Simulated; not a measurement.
Consider YN in the rock salt structure (space group Fm-3m, No. 225; a = 4.8562 Å). Axes: x, y, z lie along the cube axes.

Level of theory: PBEsol (PAW, spin-orbit coupling left out).

Base values:

```
Item        Value
--------  -------
Band gap  0.08 eV
```

Perturbation: a pure shear with ε_xy = ε_yx = 0.0171, atoms relaxed at fixed cell.

What happens to the band gap?

The band gap goes from 0.08 eV to zero.

Estimate the effect on the energy relative to the base.

The energy increases by 6.6 meV/atom.

The mesh was chosen for an insulator and is coarse for the gapless case. The cells carry an imposed strain or load. Whether these cells are dynamically stable was not tested. All final runs are without spin polarisation. A zero or small gap of YN can be the functional's error rather than a property of the material.
